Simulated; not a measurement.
System: LaOF (R-3m, No. 166, 6 atoms in the cell; start mp-8111). Method: PBEsol (PAW).

Settings: plane-wave cutoff 500 eV, 12×12×12 k mesh, Fermi–Dirac smearing 0.05 eV, scalar-relativistic PAW data made under PBE.

Cell (relaxed at this level):

LaFO is modelled in the trigonal space group R-3m, hexagonal axes (No. 166), Pearson symbol hR6. Lattice parameters: a = b = 4.0130 Å, c = 20.0670 Å, α = β = 90.00°, γ = 120.00°. La on 6c has 4 O at 2.383–2.402 Å and 4 F at 2.557–2.592 Å. O on 6c sees 4 La at 2.383–2.402 Å (tetrahedral). F on 6c sees 4 La at 2.557–2.592 Å (tetrahedral). (Neighbours: up to the widest gap in distance over summed covalent radii, below 1.35, at either atom; cation-cation and far metal-metal contacts left out.)
(The calculation used a cell of 6 atoms; values per cell refer to that cell.)

Task: What does this level give for the band gap?

Result: 
- band gap = 4.21 eV (on the SCF k mesh)

Note: the relaxation could not lower the start's symmetry, so the cell can be a saddle point above a distorted one.

Spin–orbit coupling is not included.

A start named mp-… is a Materials Project structure, which need not be a measured phase.
